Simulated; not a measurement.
# SnSe2 under a change: two layers a cell, second shifted by a/√3 one way, start P-3m1

Base system: SnSe2 in the CdI2 type structure (space group P-3m1, No. 164; a = 3.7936 Å, c = 5.7438 Å; layered, stacked along the Cartesian z axis).

Now apply this change: the layers are restacked (two layers a cell, second shifted by a/√3 one way, start P-3m1; a/√3 is a third of the long diagonal of a hexagonal layer's cell, and shifts in brackets are in units of the in-plane vectors) and relaxed.

Computed with Kohn–Sham DFT with the PBEsol-D3(BJ) functional, run with PAW and 420 eV plane waves, spin-orbit coupling left out. Settings: 14×14×4 k-points, 0.05 eV Fermi–Dirac smearing, for the changed cell.

```tsv
quantity	base	changed	shift
density	6.42 g/cm³	5.95 g/cm³	-0.463 g/cm³
energy relative to the base (σ→0) (to 0.01 eV only: unlike meshes or grids)	0.00 eV/atom	+0.04 eV/atom	+0.04 eV/atom
band gap	zero	0.21 eV	–
gap character (in this cell's own zone, which can be folded)	–	indirect, K–Γ (57 % along) → L–M (50 % along)	–
```

In the changed cell, Se sits directly above Se across one of the two gaps between layers; the relaxation kept the space group P-3m1, so the layers could not slide out of this stacking. Whether these cells are dynamically stable was not tested. All final runs are without spin polarisation. Gaps under 0.05 eV, about the width of the smearing, are given as zero. The zero or small gap of SnSe2 can change with the level of theory.
